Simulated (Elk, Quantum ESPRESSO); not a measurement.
A Quantum ESPRESSO input for a self-consistent single point of CoGa (P1, 2 atoms in the cell) (DFT, PBE, plane waves, PSlibrary PAW (PBE) pseudopotentials):

```fortran
&control
 calculation = 'scf',
 prefix = 'scf',
 outdir = './out',
 pseudo_dir = './',
 tprnfor = .true.,
 tstress = .true.,
/
&system
 ibrav = 0,
 nat = 2,
 ntyp = 2,
 ecutwfc = 70,
 ecutrho = 420,
 occupations = 'smearing',
 smearing = 'gauss',
 degauss = 0.0073499,
/
&electrons
 conv_thr = 1.0d-9,
 mixing_beta = 0.7,
/
ATOMIC_SPECIES
Ga    69.7230  Ga.pbe-dn-kjpaw_psl.1.0.0.UPF
Co    58.9332  Co.pbe-n-kjpaw_psl.1.0.0.UPF
CELL_PARAMETERS bohr
   5.33356301     0.00000000     0.00000000
   0.00000000     5.33356301     0.00000000
   0.00000000     0.00000000     5.33356301
ATOMIC_POSITIONS crystal
Ga    0.49681800    0.53230600    0.48831900
Co    0.00318200   -0.03230600    0.01168100
K_POINTS automatic
9 9 9  0 0 0
```

Question: Give the Elk input for the same structure, mesh, smearing and functional.

Answer: This is the input that was run; spellings and numerical settings could be chosen otherwise.

```
tasks
  0

xctype
  20

rgkmax
  7.5

gmaxvr
  16.0

nxlo
  2

lorbcnd
  .true.

lmaxi
  2

stype
  0

swidth
  0.00367493

maxscl
  100

avec
    5.3335630141    0.0000000000    0.0000000000
    0.0000000000    5.3335630141    0.0000000000
    0.0000000000    0.0000000000    5.3335630141

sppath
  'species/'

atoms
  2
  'Ga.in'
  1
  0.4968180000  0.5323060000  0.4883190000    0.0 0.0 0.0
  'Co.in'
  1
  0.0031820000  -0.0323060000  0.0116810000    0.0 0.0 0.0

ngridk
  9 9 9
```

Basis settings and potentials, where a program has them, do not carry over. This input uses DFT, PBE, all-electron FP-LAPW, Elk's shipped species files, APW+lo basis with extra local orbitals.

The starting cell has typed, rounded lattice constants, without a prior relaxation at this level. Its atoms were displaced at random from the sites of space group no. 221. For this run, on top of that: lattice scaled by 0.98.
